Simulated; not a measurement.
Here is the system:

```
MgSe
1.0
    4.22198     0.00000     0.00000
   -2.11099     3.65634     0.00000
    0.00000     0.00000     6.81436
Mg Se
2 2
Cartesian
  2.11099   1.21878   0.01321
  0.00000   2.43756   3.42039
  2.11099   1.21878   4.24713
  0.00000   2.43756   0.83995
```

No spin polarisation.

Computed with r2SCAN, PAW, 500 eV (without spin-orbit coupling). k-mesh 9×9×5 (Γ-centred); smearing 0.05 eV (Fermi–Dirac).

Problem. Predict the gap character.

Solution. Direct at Γ.

Problem. Predict the valence-band top at Γ (three highest levels, from the VBM).

Solution. 0.00, -0.07, -0.07 eV.

Problem. Predict the width of the top valence band.

Solution. 1.37 eV.

A substituted structure can be a hypothetical phase: it was relaxed in the symmetry of its start and not tested for stability.
